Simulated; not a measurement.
Structure of amorphous silicon nitride (Si$_{45}$N$_{60}$) (periodic cell):

```xyz
105
Lattice="10.5961 0.0000 0.0000 0.0000 10.5961 0.0000 0.0000 0.0000 10.5961" Properties=species:S:1:pos:R:3 pbc="T T T"
Si     5.5838    10.1698     5.2550
Si     0.4206     0.4269     0.5090
Si     7.7625     3.4006     4.1652
Si     1.7896     4.3105     9.5281
Si     5.7210     1.3668    10.1402
Si     3.5582     6.5120     9.5987
Si     4.5172     8.7626     3.2461
Si    10.2850     7.2452     6.7756
Si     8.3359     9.3224     0.0217
Si     9.0456     5.1744     8.3574
Si     7.3574     3.2916     9.6941
Si     3.3001     0.3454     6.3794
Si     3.5399     0.3048     1.4016
Si     2.5420     5.0043     4.4830
Si     5.9661     6.4498     7.7194
Si     9.9257     9.4145     8.1933
Si     7.3350     9.1340     7.6992
Si     3.9927     5.9366     2.1614
Si     1.1126     1.5753     8.2401
Si     0.5538     6.9461     9.6199
Si    10.2505     2.8923    10.3711
Si     9.0745     5.8176     2.8969
Si     2.1904     8.0445     4.9142
Si     7.9098     6.2941     0.1992
Si     7.0825     5.1144     5.8819
Si     4.7602     2.8338     5.5804
Si    10.0440     8.3822     3.8652
Si     2.1656     3.3534     6.6249
Si     1.8801    10.2188     3.5456
Si     4.6873     7.0431     5.0105
Si     0.1683     8.4400     1.5509
Si     2.4999     2.2000     3.4503
Si     8.4881     9.6821     5.5678
Si     6.6301     4.5120     1.5886
Si     9.8278     1.3273     4.0755
Si     0.7456     0.3336     5.9998
Si     4.5356     3.8795     8.6284
Si     5.9656     9.1499     0.5228
Si     1.2071     4.4239     1.9801
Si     7.5214     9.9837     2.9951
Si     8.1789     1.8293     1.6637
Si     2.8719     8.3916     0.5188
Si     4.6043     9.3005     8.6522
Si    10.1653     4.3335     4.8313
Si     3.7889     3.2304     0.9866
N      4.5572     8.7488     5.2280
N      7.3053     9.9776     1.2930
N      4.4119     9.2630     1.4174
N      0.3773     9.5095     2.9413
N      9.9842     9.5763     0.4290
N      1.2067     7.6535     0.4745
N      4.8810     4.4202     1.7942
N      1.9321     5.9555     9.1221
N      3.2072     0.6755     3.0452
N      0.6661     4.2484     0.2820
N      9.7941     0.1513     5.3238
N      6.4202     3.5435     5.2932
N      5.9153     9.9548     3.5683
N      8.9253     8.5650     6.8407
N      3.9058     3.5057     7.0148
N      0.4023     7.7100     5.2009
N      2.0652    10.2367     0.7460
N      7.0189     4.7802    10.4954
N      7.6989     5.8847     1.9261
N      7.2109     7.8919     0.0347
N      2.3844     5.4799     2.8189
N      8.3737     8.8593     4.0817
N      2.0631     9.8797     5.4361
N      5.9565     8.1716     8.0236
N      3.3773     3.7628     9.9592
N      8.4030     5.1522     4.5707
N      4.4439     1.6208     0.7220
N      2.2899     3.0027     1.9349
N      3.5421     8.2461     9.4565
N      0.7389     1.5706     9.8693
N      8.4304     0.8642     3.1137
N      9.8640     7.3063     2.5250
N      1.0031     1.3419     3.9973
N     10.0018     5.5970     6.9838
N      8.3878     9.7693     8.9532
N      1.9540     1.5646     6.5923
N      5.8267     2.7438     8.9670
N      5.8253     6.2516     5.9703
N      7.4117     5.3701     7.6194
N      1.2419     4.2231     5.3515
N      6.9985    10.1493     6.2953
N      4.6595     1.0673     5.5381
N      7.4312     3.2165     2.4852
N      2.7183     8.6364     3.3173
N      7.2613     1.9050     0.1774
N      0.2790     0.1568     7.6873
N      1.2918     3.3438     8.1438
N     10.3930     4.6625     3.0507
N      0.3190     8.0049     8.2539
N      3.4438     3.3486     4.5023
N      9.3934     6.2784     9.7700
N      9.2905     2.8128     4.7742
N      5.6438    10.2314     9.7677
N      4.8954     6.9881     3.2628
N      3.6945     6.7353     0.7184
N      9.0313     3.5067     9.1561
N      9.8322     1.8338     1.1062
N      3.7484    10.4212     7.8311
N      3.0347     6.5070     5.3177
N      4.7681     5.6540     8.6655
```

Level of theory: PBE, scalar-relativistic without spin-orbit coupling (plane waves to 420 eV, PAW).

Preparation: random packing, a CHGNet melt and quench, and a DFT relaxation. N atoms were pushed apart under 1.9 Å during the dynamics, to hinder bonds among them. The hot cell started wider than the set density and was brought back towards it in steps. It is the lowest in DFT energy of 2 quenches. It is a model cell: composition and starting density were chosen by hand, and all elements were melted together. No dispersion term was used. Its density started from a set value of 2.94 and ended at 2.94 g/cm³. The quench (nominally 600 K/ps over its main leg) was far faster than any real one, so the model tends to hold more defects than a real film. Values belong to this one cell and scatter from quench to quench. The volume was held where the preparation left it, at a PBE pressure of -2.0 GPa (tension). Stress components on the final sampling reach 5.1 GPa.

Neighbours within Si-Si 2.60 Å, Si-N 2.12 Å, N-N 1.70 Å count as bonded. Two cations that share two anions don't count as bonded, nor two that share one unless they lie closer than Si-Si 2.38 Å.

### Question
Give the coordination numbers, mean bond lengths and angles.

### Answer

The mean coordination of Si by anions comes out as 4.07 (42 with 4, 3 with 5), the mean coordination of N is 3.05 (2 with 2, 53 with 3, 5 with 4) and the mean Si-N bond is 1.779 Å (spread 0.064 Å, 183 counted). The bond angle at Si comes out as mean 109.1°, spread 16.0° and the bond angle at N is mean 114.9°, spread 16.5°.

### Question
Which atoms depart from the most common coordination of their element?

### Answer
Si7 has 5 (N89 1.80 Å, N99 1.81 Å, N58 1.87 Å, N48 1.90 Å, N46 1.98 Å); Si29 has 5 (N54 1.77 Å, N49 1.77 Å, N89 1.81 Å, N68 1.93 Å, N78 1.98 Å); Si42 has 5 (N74 1.79 Å, N51 1.82 Å, N100 1.86 Å, N48 1.98 Å, N62 2.03 Å); N48 has 4 (Si38 1.80 Å, Si13 1.86 Å, Si7 1.90 Å, Si42 1.98 Å); N59 has 4 (Si33 1.75 Å, Si16 1.88 Å, Si17 1.89 Å, Si8 1.90 Å); N68 has 4 (Si36 1.78 Å, Si12 1.88 Å, Si23 1.91 Å, Si29 1.93 Å); N71 has 4 (Si25 1.86 Å, Si3 1.91 Å, Si22 1.92 Å, Si44 1.96 Å); N79 has 2 (Si8 1.69 Å, Si10 1.73 Å); N81 has 4 (Si28 1.80 Å, Si36 1.82 Å, Si12 1.83 Å, Si19 1.85 Å); N103 has 2 (Si12 1.61 Å, Si43 1.63 Å).

### Question
List the pairs of like atoms that count as bonded by the rules above.

### Answer
There are none by these rules.
